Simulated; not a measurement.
**Response to strain in YN**

The parent structure is YN in the rock salt structure (space group Fm-3m, No. 225; a = 4.906 Å). Axes: x, y, z lie along the cube axes.

Strains are applied to the cell and any free atomic positions relax.

Computed with PBE, no spin-orbit coupling.

Candidates:
(a) tensor shear ε_xy = +1.71 %
(b) tensor shear ε_xy = +1.43 %
(c) tensor shear ε_xy = +2.00 %
(d) tensor shear ε_xy = +0.86 %

Notes on the quantities. energy relative to the base: free energy F.

Task: Order them by energy relative to the base, highest first.

Result: (c) tensor shear ε_xy = +2.00 % (+9.2 meV/atom), (a) tensor shear ε_xy = +1.71 % (+6.7 meV/atom), (b) tensor shear ε_xy = +1.43 % (+4.7 meV/atom), (d) tensor shear ε_xy = +0.86 % (+1.7 meV/atom)

Stability against distortions was not tested.
